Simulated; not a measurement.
The reference is RbBr in the rock salt structure (space group Fm-3m, No. 225; a = 7.018 Å). Axes: x, y, z lie along the cube axes.

Structures relaxed with PBE/PAW, spin-orbit coupling left out.

Base:

Simulated powder pattern, Cu Kα1, λ = 1.54056 Å (kinematic, ideal powder, no thermal factors, no anomalous dispersion; the 14 strongest lines at most, above 2 %, up to 2θ = 90°):

```
2θ (°)  I/Imax (%)    hkl
------  ----------  -----
25.36          100  (200)
36.17           78  (220)
44.70           28  (222)
52.09           13  (400)
58.80           37  (420)
65.06           27  (422)
76.77          8.4  (440)
82.38           18  (442)
87.93           12  (620)
```

One thing is altered: uniaxial strain ε_zz = −2.00 %, all other strain components held at zero; the atoms relax in the strained cell.

After the change:

Simulated powder pattern, Cu Kα1, λ = 1.54056 Å (kinematic, ideal powder, no thermal factors, no anomalous dispersion; the 14 strongest lines at most, above 2 %, up to 2θ = 90°):

```
2θ (°)  I/Imax (%)    hkl
------  ----------  -----
25.36          100  (200)
25.89           47  (002)
36.17           39  (220)
36.56           75  (202)
45.02           41  (222)
52.09           13  (400)
58.80           18  (420)
59.06           18  (402)
59.85           17  (204)
65.31           27  (422)
66.06           13  (224)
77.70          8.1  (404)
82.61          7.0  (442)
83.30           14  (424)
```

The indices refer to the base's conventional cell; one index is shown for lines that coincide. The space group is now I4/mmm (No. 139).

Whether these cells are dynamically stable was not tested.
